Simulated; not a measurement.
Data:

```
CELL_PARAMETERS angstrom
      6.82480    -0.15492     0.00000
     -0.08529     3.75728     0.00000
      0.00000     0.00000     5.20274
ATOMIC_POSITIONS crystal
  Hf 0.67520 0.24956 0.37428
  Hf 0.32480 0.75044 0.62572
  Hf 0.82480 0.75044 0.87428
  Hf 0.17520 0.24956 0.12572
  Si 0.54295 0.25015 0.86022
  Si 0.45705 0.74985 0.13978
  Si 0.95705 0.74985 0.36022
  Si 0.04295 0.25015 0.63978
```

No spin polarisation.

Computed with an electronic-structure code, PBEsol, PAW, cutoff 420 eV, spin-orbit coupling left out, earlier PAW set. Settings: 7×12×9 k-points, 0.05 eV Fermi–Dirac smearing.

Question: Estimate the band gap.

Answer: Zero.

Question: Estimate the pressure (mean of the normal stresses, compression positive).

Answer: 0.5 GPa.

Question: Predict the space group.

Answer: P2_1/c (No. 14).

The cells carry an imposed strain or load. Stability against distortions was not tested. All final runs are without spin polarisation. The cell was made from HfSi (space group Pnma, No. 62) by this change: tensor shear ε_xy = −2.27 %.
